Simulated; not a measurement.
A bare LiF wire along [100], square section, 8 atoms a period, relaxed period 3.680 Å, atoms relaxed at each strain.

| strain | energy (meV a period) | axial force (nN) |
|---|---|---|
| -0.015 | +10.5 | -0.64 |
| +0.015 | +9.8 | +0.55 |

Level of theory: PBE (plane waves to 420 eV, PAW). Mesh 1×1×8. No spin polarisation. It repeats along c; a and b span vacuum. An idealised model, cut from the bulk lattice. Only distortions within the start's symmetry and period were free. Buckling under compression is shut out by symmetry and the short period. Energies are free energies at a Fermi–Dirac width of 0.02 eV, from the unstrained cell.

Problem. Work out the axial stiffness dF/dε in two ways.

Solution. From the forces: (+0.55 − (-0.64))/0.030 = 39.7 nN. From the energies: (E₊ + E₋)/(ε² c) = 0.0203 eV/(0.015² × 3.680 Å) = 24.52 eV/Å = 39.3 nN. The two agree to within 2 %.
